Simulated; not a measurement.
The parent structure is LiCl in the rock salt structure (space group Fm-3m, No. 225; a = 5.150 Å). Axes: x, y, z lie along the cube axes.

Level of theory: DFT with PBE, PAW potentials and a 420 eV plane-wave cutoff, spin-orbit coupling left out.

Modification: uniaxial strain ε_zz = −2.50 %, all other strain components held at zero, atoms relaxed at fixed cell.

### Question
Predict the stress tensor and what it implies for the stiffness.

### Answer
Stress of the strained cell less that of the base (GPa, compression positive):
```
   0.58    0.00    0.00
   0.00    0.58    0.00
   0.00    0.00    1.52
```

Then −Δσ_ii/ε with ε = -0.0250 gives secant stiffness values (nonlinear terms included at this strain): C33 ≈ 61 GPa, C13 ≈ 23 GPa and C23 ≈ 23 GPa.

Stability against distortions was not tested.
